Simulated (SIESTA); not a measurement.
Short convergence ladders for FePt (P4mm, 2 atoms in the cell)

```yaml
crystal:
  lattice:
    - [2.73360, 0.00000, 0.00000]
    - [0.00000, 2.73360, 0.00000]
    - [0.00000, 0.00000, 3.72855]
  atoms:
    - { symbol: Fe, position: [0.00000, 0.00000, 0.01341], spin: 3.0 }
    - { symbol: Pt, position: [0.50000, 0.50000, 0.50000] }
```
(The spins are starting values, not results.)

Base method: GGA PBE, numerical atomic orbitals DZP, PseudoDojo PBE standard norm-conserving potentials (rewritten from UPF to PSML) (SIESTA).

Base settings: XC.functional = GGA; XC.authors = PBE; potentials = PseudoDojo PBE standard; PAO.BasisSize = DZP; PAO.EnergyShift = 0.01 Ry; MeshCutoff = 300 Ry; kgrid.MonkhorstPack = 4 4 3; OccupationFunction = MP; OccupationMPOrder = 0; ElectronicTemperature = 1160.45 K.

**The cutoff for the base's potential files**

The second cell is the first with its lattice scaled by 0.98.

The k-mesh stays at the base's, so the ladder's end is converged at best in this setting alone.

Only quantities that move along the ladder and can be compared are tabulated.

| MeshCutoff | free energy less the last step's (meV/atom) | energy of the compressed cell less the first (meV/atom) | pressure (GPa) | largest difference of a force vector from the last step's (eV/Å) |
|---|---|---|---|---|
| 135 Ry (148 Ry used) | -9.32 | 35.04 | 0.17 | 0.008 |
| 210 Ry (213 Ry used) | -3.39 | 33.99 | 0.33 | 0.002 |
| 255 Ry (258 Ry used) | -1.28 | 33.83 | 0.06 | 0.001 |
| 450 Ry (458 Ry used) | -0.38 | 33.74 | -0.01 | 0.004 |
| 600 Ry (716 Ry used) | 0.00 | 33.48 | 0.07 | 0.000 |

Coarsest MeshCutoff that holds the energy of the compressed cell less the first within 1 meV/atom of the last step, with all finer ones: 210 Ry (213 Ry used); the step before is off by 1.6 meV/atom.

Coarsest MeshCutoff that holds the forces within 0.005 eV/Å: not settled: the last two steps still differ by 0.004 eV/Å, over half the tolerance, so the ladder does not show it.

Coarsest MeshCutoff that holds the free energy within 1 meV/atom of the last step, with all finer ones: 450 Ry (458 Ry used); the step before is off by 1.3 meV/atom.

The energy difference between the two cells stays within 1 meV/atom of the last step's from 210 Ry on, the total only from 450 Ry on: much of the error is common to both cells and cancels.

**The cutoff for other potential files**

Level: DFT, GGA PBE, numerical atomic orbitals DZP, PseudoDojo PBE stringent norm-conserving potentials (rewritten from UPF to PSML).

In this ladder: pseudopotentials = PseudoDojo PBE stringent.

The second cell is the first with its lattice scaled by 0.98.

The k-mesh stays at the base's, so the ladder's end is converged at best in this setting alone.

Only quantities that move along the ladder and can be compared are tabulated.

| MeshCutoff | free energy less the last step's (meV/atom) | energy of the compressed cell less the first (meV/atom) | pressure (GPa) | largest difference of a force vector from the last step's (eV/Å) |
|---|---|---|---|---|
| 135 Ry (148 Ry used) | -12.00 | 37.09 | 0.36 | 0.013 |
| 165 Ry (179 Ry used) | -5.81 | 36.71 | 0.52 | 0.011 |
| 210 Ry (213 Ry used) | -3.75 | 35.36 | 0.58 | 0.002 |
| 255 Ry (258 Ry used) | -1.44 | 35.46 | 0.28 | 0.003 |
| 300 Ry (318 Ry used) | -1.19 | 35.57 | 0.19 | 0.006 |
| 360 Ry (379 Ry used) | -0.52 | 35.08 | 0.13 | 0.000 |
| 450 Ry (458 Ry used) | -0.34 | 35.28 | 0.16 | 0.003 |
| 600 Ry (716 Ry used) | 0.00 | 35.06 | 0.21 | 0.000 |

Coarsest MeshCutoff that holds the pressure within 0.2 GPa of the last step, with all finer ones: 255 Ry (258 Ry used); the step before is off by 0.37 GPa.

Coarsest MeshCutoff that holds the free energy within 5 meV/atom of the last step, with all finer ones: 210 Ry (213 Ry used); the step before is off by 5.8 meV/atom.

Coarsest MeshCutoff that holds the energy of the compressed cell less the first within 1 meV/atom of the last step, with all finer ones: 210 Ry (213 Ry used); the step before is off by 1.6 meV/atom.

The energy difference between the two cells stays within 1 meV/atom of the last step's from 210 Ry on, the total only from 360 Ry on: much of the error is common to both cells and cancels.

**The setting basis size**

Level: DFT, GGA PBE, numerical atomic orbitals TZDP, PseudoDojo PBE standard norm-conserving potentials (rewritten from UPF to PSML).

Moved along: PAO.BasisSize.

The second cell is the first with its lattice scaled by 0.98.

The mesh stays at the base's, so the ladder's end is converged at best in this setting alone.

The sets are ordered by size and need not be nested.

Only quantities that move along the ladder and can be compared are tabulated.

| basis (functions) | energy of the compressed cell less the first (meV/atom) | pressure (GPa) | largest difference of a force vector from the last step's (eV/Å) | net moment (μB/atom) |
|---|---|---|---|---|
| SZ (20) | 80.89 | 7.88 | 0.056 | 1.646 |
| SZP (26) | 41.44 | -0.35 | 0.058 | 1.694 |
| DZ (32) | -72.17 | -20.16 | 0.009 | 1.646 |
| DZP (38) | 33.88 | -0.03 | 0.009 | 1.690 |
| TZP (50) | 36.07 | 0.01 | 0.019 | 1.689 |
| TZDP (56) | 38.05 | 0.27 | 0.000 | 1.682 |

Coarsest basis (functions) that holds the net moment within 0.02 μB/atom of the last step, with all finer ones: DZP (38); the step before is off by 0.036 μB/atom.

Coarsest basis (functions) that holds the energy of the compressed cell less the first within 1 meV/atom: not settled: the last two steps still differ by 2.0 meV/atom, over half the tolerance, so the ladder does not show it.

Coarsest basis (functions) that holds the forces within 0.005 eV/Å: not settled: the last two steps still differ by 0.019 eV/Å, over half the tolerance, so the ladder does not show it.

On the base run: the starting cell has typed, rounded lattice constants, without a prior relaxation at this level. Its lattice was rescaled by up to half a per cent. One atom was moved a little off its site on purpose. With one magnetic atom in the cell only a parallel order is possible. Values carry the incompleteness of an atom-centred basis. Without a gap this mesh is coarse (it stands for a supercell whose shortest vector is 11 Å).
